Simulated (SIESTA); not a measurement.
**SIESTA run on the (110) slab of Ta (cut from a parent of space group no. 229; 4 atoms in the cell): self-consistent single point**

Computed with GGA PBE, numerical atomic orbitals DZP, PseudoDojo PBE standard norm-conserving potentials (rewritten from UPF to PSML) in SIESTA 5.4.2.

Input:

```
# files in the folder: Ta.psml (PseudoDojo PBE standard)
SystemName  Ta
SystemLabel Ta

NumberOfAtoms                4
NumberOfSpecies              1
%block ChemicalSpeciesLabel
  1 73 Ta
%endblock ChemicalSpeciesLabel
LatticeConstant              1.0 Ang
%block LatticeVectors
     2.872173000    0.000000000    0.000000000
    -3.829564000    2.707911000    0.000000000
     0.000000000    0.000000000   21.035303000
%endblock LatticeVectors
AtomicCoordinatesFormat      Bohr
%block AtomicCoordinatesAndAtomicSpecies
     0.000000000    0.000000000   13.228086502  1
     1.809206784    2.558605080   17.659682707  1
    -1.809206784    5.117210160   22.091278912  1
     1.809206784    2.558605080   26.522875117  1
%endblock AtomicCoordinatesAndAtomicSpecies

XC.functional                GGA
XC.authors                   PBE
PAO.BasisSize                DZP
PAO.EnergyShift              0.01 Ry
MeshCutoff                   300 Ry
%block kgrid.MonkhorstPack
    9   0   0  0.0
    0   9   0  0.0
    0   0   1  0.0
%endblock kgrid.MonkhorstPack
OccupationFunction           MP
OccupationMPOrder            0
ElectronicTemperature        0.1 eV

MaxSCFIterations             150
SCF.Mixer.Method             Pulay
SCF.Mixer.Weight             0.1
SCF.Mixer.History            8
SCF.DM.Tolerance             1.0E-05
Diag.ParallelOverK           true
WriteForces                  true
```

Output (repeated stretches shortened):

```
reinit: Reading from file input.fdf

reinit: System Name: Ta
reinit: System Label: Ta

coor:   Atomic-coordinates input format  =     Cartesian coordinates
coor:                                            (in Bohr units)

siesta: Atomic coordinates (Bohr) and species
siesta:      0.00000   0.00000  13.22809  1        1
siesta:      1.80921   2.55861  17.65968  1        2
siesta:     -1.80921   5.11721  22.09128  1        3
siesta:      1.80921   2.55861  26.52288  1        4

siesta: System type = slab

initatomlists: Number of atoms, orbitals, and projectors:      4    76   128

siesta: ******************** Simulation parameters ****************************
redata: Spin configuration                          = none
redata: Time-Reversal Symmetry                      = T
redata: Number of Atomic Species                    =        1
redata: Mesh Cutoff                                 =   300.0000 Ry
redata: Net charge of the system                    =     0.0000 |e|
redata: Min. number of SCF Iter                     =        0
redata: Max. number of SCF Iter                     =      150
redata: SCF convergence failure will abort job
redata: SCF mix quantity                            = Hamiltonian
redata: Mix DM or H after convergence               =   F
redata: Recompute H after scf cycle                 =   F
redata: Mix DM in first SCF step                    =   T
redata: No kicks to SCF
redata: DM Mixing Weight for Kicks                  =     0.5000
redata: Require Harris convergence for SCF          =   F
redata: Harris energy tolerance for SCF             =     0.000100 eV
redata: Require DM convergence for SCF              =   T
redata: DM tolerance for SCF                        =     0.000010
redata: Require EDM convergence for SCF             =   F
redata: EDM tolerance for SCF                       =     0.001000 eV
redata: Require H convergence for SCF               =   T
redata: Hamiltonian tolerance for SCF               =     0.001000 eV
redata: Require (free) Energy convergence for SCF   =   F
redata: (free) Energy tolerance for SCF             =     0.000100 eV
redata: Using DFT-D3 dispersion                     =   F
redata: Using Saved Data (generic)                  =   F
redata: Method of Calculation                       = Diagonalization
redata: Electronic Temperature                      =  1160.4518 K
redata: Number of TDED substeps                     =        3
redata: Dynamics option                             = Single-point calculation
redata: Save all siesta data in one NC              =   F
redata: ***********************************************************************

%block SCF.Mixers
  Pulay
%endblock SCF.Mixers

%block SCF.Mixer.Pulay
  # Mixing method
  method pulay
  variant stable

  # Mixing options
  weight 0.1000
  weight.linear 0.1000
  history 8
%endblock SCF.Mixer.Pulay

DM_history_depth set to one: no extrapolation allowed by default for geometry relaxation
Size of DM history Fstack: 1
Total number of electrons:    52.000000
Total ionic charge:    52.000000

* ProcessorY, Blocksize:    1  64

* Orbital distribution balance (max,min):    76    76

 Kpoints in:           45 . Kpoints trimmed:           41

siesta: k-grid: Number of k-points = 41
siesta: k-points from Monkhorst-Pack grid
siesta: k-cutoff (effective) =    10.518 Ang
siesta: k-point supercell and displacements
siesta: k-grid:     9     0     0      0.000
siesta: k-grid:     0     9     0      0.000
siesta: k-grid:     0     0     1      0.000

diag: Algorithm                                     = D&C
diag: Parallel over k                               =   F
diag: Use parallel 2D distribution                  =   F
diag: Parallel block-size                           = 64
diag: Parallel distribution                         =     1 x     1
diag: Used triangular part                          = Lower
diag: Absolute tolerance                            =  0.100E-15
diag: Orthogonalization factor                      =  0.100E-05
diag: Memory factor                                 =  1.0000

superc: Internal auxiliary supercell:    11 x     9 x     1  =      99
superc: Number of atoms, orbitals, and projectors:    396   7524  12672

                        Single-point calculation

superc: Internal auxiliary supercell:    11 x     9 x     1  =      99
superc: Number of atoms, orbitals, and projectors:    396   7524  12672

outcell: Unit cell vectors (Ang):
        2.872173    0.000000    0.000000
       -3.829564    2.707911    0.000000
        0.000000    0.000000   21.035303

outcell: Cell vector modules (Ang)   :    2.872173    4.690239   21.035303
outcell: Cell angles (23,13,12) (deg):     90.0000     90.0000    144.7356
outcell: Cell volume (Ang**3)        :    163.6039
new_DM -- step:     1
Initializing Density Matrix...

Attempting to read DM from file... Failed...
DM filled with atomic data:

InitMesh: MESH = 30 x 40 x 270 = 324000
InitMesh: Mesh cutoff (required, used) =   300.000   301.525 Ry

stepf: Methfessel-Paxton step function
       Using Hermite-Gauss polynomials of order  0

        iscf     Eharris(eV)        E_KS(eV)     FreeEng(eV)     dDmax    Ef(eV) dHmax(eV)
   scf:    1    -7069.732547    -7074.651639    -7074.675813  0.782899 -2.515745  9.093582
   scf:    2    -7035.277331    -7067.654857    -7067.685117  0.257441 -2.338807 26.559012
   scf:    3    -7081.797970    -7078.449673    -7078.475639  0.118667 -2.622060  8.579328
   scf:    4    -7081.049177    -7080.052841    -7080.090090  0.170916 -3.574410  2.748960
   scf:    5    -7079.151882    -7079.655211    -7079.693385  0.018108 -3.657886  4.360441
   scf:    6    -7080.392959    -7080.288091    -7080.325317  0.041479 -3.428534  0.753623
   [... 5 lines left out ...]
   scf:   12    -7080.302256    -7080.302421    -7080.339771  0.000906 -3.482586  0.028297
   scf:   13    -7080.302428    -7080.302436    -7080.339799  0.000702 -3.485090  0.001622
   scf:   14    -7080.302432    -7080.302434    -7080.339800  0.000057 -3.485322  0.000238
   scf:   15    -7080.302437    -7080.302435    -7080.339800  0.000049 -3.485462  0.000299
   scf:   16    -7080.302436    -7080.302436    -7080.339800  0.000005 -3.485471  0.000345

SCF Convergence by DM+H criterion
max |DM_out - DM_in|         :     0.0000049437
max |H_out - H_in|      (eV) :     0.0003446202
SCF cycle converged after 16 iterations

Using DM_out to compute the final energy and forces

siesta: E_KS(eV) =            -7080.3024

siesta: E_KS - E_eggbox =     -7080.3024

siesta: Atomic forces (eV/Ang):
     1    0.000000    0.000000    0.607784
     2   -0.000000   -0.000000   -0.323884
     3    0.000000    0.000000    0.323876
     4   -0.000000    0.000000   -0.607776
   Tot    0.000000    0.000000    0.000000
   Max    0.607784
   Res    0.281157    sqrt( Sum f_i^2 / 3N )
   Max    0.607784    constrained

Stress tensor Voigt[x,y,z,yz,xz,xy] (kbar):       55.63       54.05       34.25       -0.00       -0.00       -1.68
(Free)E + p*V (eV/cell)    -7085.2391
Target enthalpy (eV/cell)    -7080.3398

siesta: Program's energy decomposition (eV):
siesta: Ebs     =     -1575.930750
siesta: Eions   =      9445.822216
siesta: Ena     =      1491.507390
siesta: Ekin    =      1855.381362
siesta: Enl     =       501.407525
siesta: Eso     =         0.000000
siesta: Edftu   =         0.000000
siesta: DEna    =       118.458806
siesta: DUscf   =         3.929155
siesta: DUext   =         0.000000
siesta: Ex      =     -1495.033704
siesta: Ec      =      -110.130755
siesta: Exc     =     -1605.164458
siesta: Eharris =     -7080.302436
siesta: Etot    =     -7080.302436
siesta: FreeEng =     -7080.339800

siesta: Atomic forces (eV/Ang):
siesta:      1    0.000000    0.000000    0.607784
siesta:      2   -0.000000   -0.000000   -0.323884
siesta:      3    0.000000    0.000000    0.323876
siesta:      4   -0.000000    0.000000   -0.607776
siesta: ----------------------------------------
siesta:    Tot    0.000000    0.000000    0.000000

siesta: Stress tensor (static) (eV/Ang**3):
siesta:     0.034722   -0.001049   -0.000000
siesta:    -0.001049    0.033737   -0.000000
siesta:    -0.000000   -0.000000    0.021379

siesta: Cell volume =        163.603938 Ang**3

siesta: Pressure (static):
siesta:                Solid            Molecule  Units
siesta:          -0.00032615         -0.00024812  Ry/Bohr**3
siesta:          -0.02994588         -0.02278145  eV/Ang**3
siesta:         -47.97858296        -36.49991187  kBar

siesta: Electric dipole (a.u.)  =   -0.000000   -0.000000   -0.000007
siesta: Electric dipole (Debye) =   -0.000000   -0.000000   -0.000017
```

The run converged in 16 iterations.

The starting cell has typed, rounded lattice constants, without a prior relaxation at this level. The slab is cut from that crystal, and its faces are unrelaxed. Its lattice was rescaled by up to half a per cent. Spin polarisation is off. Values carry the incompleteness of an atom-centred basis.

Cost on one core of a shared machine: roughly 60 s.
